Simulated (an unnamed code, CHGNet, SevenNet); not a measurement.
## Lattice parameter c of SrHfO3 (I4/mcm, No. 140; start mp-3721; the tetragonal high-temperature phase; at room temperature SrHfO3 is orthorhombic, Pnma) at several levels of theory

No measured value is used here.

| level (code) | value (Å) |
|---|---|
| CHGNet 0.3.0 (CHGNet) | 8.326 |
| SevenNet-0 (SevenNet) | 8.332 |
| SevenNet-l3i5 (SevenNet) | 8.331 |
| LDA (unnamed code) | 8.206 |
| PBE (unnamed code) | 8.350 |
| PBEsol (unnamed code) | 8.271 |
| PBE-D3(BJ) (unnamed code) | 8.317 |
| PBE-D4 (unnamed code) | 8.323 |

Density-functional levels without +SOC have no spin–orbit coupling. CHGNet 0.3.0, SevenNet-0, SevenNet-l3i5, LDA, PBE, PBEsol, PBE-D3(BJ), PBE-D4: the relaxation could not lower the start's symmetry, so the cell can be a saddle point above a distorted one. The unnamed code's density-functional and Hartree–Fock values are scalar-relativistic unless marked +SOC, with PAW data made under PBE.

Machine-learned potentials (CHGNet 0.3.0, SevenNet-0, SevenNet-l3i5) are trained on DFT data, which may include these solids.

A start named mp-… is a Materials Project structure.

The unnamed code is a quantum-chemistry and plane-wave program.
